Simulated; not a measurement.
## Response to strain in HgSe

The parent structure is HgSe in the zinc blende structure (space group F-43m, No. 216).

```
HgSe
1.0
    0.00000     3.12999     3.12999
    3.12999     0.00000     3.12999
    3.12999     3.12999     0.00000
Hg Se
1 1
Direct
  0.00000   0.00000   0.00000
  0.75000   0.75000   0.75000
```

Cartesian axes are those of the cell as printed.

Strains are applied to the cell and any free atomic positions relax; under biaxial strain the out-of-plane vector relaxes too.

Method: Kohn–Sham DFT with the PBE functional, run with PAW and 420 eV plane waves, no spin-orbit coupling.

Notes on the quantities. pressure: mean of the normal stresses, compression positive; energy relative to the base: free energy F.

```json
[
 {"variant": "base", "shortest interatomic distance": "2.711 Å", "pressure": "0.0 GPa", "energy relative to the base": "0 meV/atom"},
 {"variant": "biaxial strain −1.50 %, plane normal [001], relaxed out of plane", "shortest interatomic distance": "2.703 Å", "pressure": "0.4 GPa", "energy relative to the base": "+1.6 meV/atom"},
 {"variant": "biaxial strain −1.00 %, plane normal [001], relaxed out of plane", "shortest interatomic distance": "2.706 Å", "pressure": "0.2 GPa", "energy relative to the base": "+0.7 meV/atom"},
 {"variant": "biaxial strain −0.50 %, plane normal [001], relaxed out of plane", "shortest interatomic distance": "2.708 Å", "pressure": "0.1 GPa", "energy relative to the base": "+0.2 meV/atom"},
 {"variant": "biaxial strain +0.50 %, plane normal [001], relaxed out of plane", "shortest interatomic distance": "2.713 Å", "pressure": "-0.1 GPa", "energy relative to the base": "+0.2 meV/atom"},
 {"variant": "biaxial strain +1.00 %, plane normal [001], relaxed out of plane", "shortest interatomic distance": "?", "pressure": "?", "energy relative to the base": "+0.7 meV/atom"},
 {"variant": "biaxial strain +1.50 %, plane normal [001], relaxed out of plane", "shortest interatomic distance": "2.718 Å", "pressure": "-0.3 GPa", "energy relative to the base": "+1.5 meV/atom"},
 {"variant": "biaxial strain +2.00 %, plane normal [001], relaxed out of plane", "shortest interatomic distance": "2.721 Å", "pressure": "-0.5 GPa", "energy relative to the base": "+2.7 meV/atom"},
 {"variant": "biaxial strain +2.50 %, plane normal [001], relaxed out of plane", "shortest interatomic distance": "2.724 Å", "pressure": "-0.6 GPa", "energy relative to the base": "+4.1 meV/atom"},
 {"variant": "biaxial strain +3.00 %, plane normal [001], relaxed out of plane", "shortest interatomic distance": "2.727 Å", "pressure": "-0.7 GPa", "energy relative to the base": "+5.9 meV/atom"}
]
```

**Question.** What belongs in the blanks?

**Answer.** 
- biaxial strain +1.00 %, plane normal [001], relaxed out of plane, shortest interatomic distance: 2.716 Å
- biaxial strain +1.00 %, plane normal [001], relaxed out of plane, pressure: -0.2 GPa

Stability against distortions was not tested. All final runs are without spin polarisation.
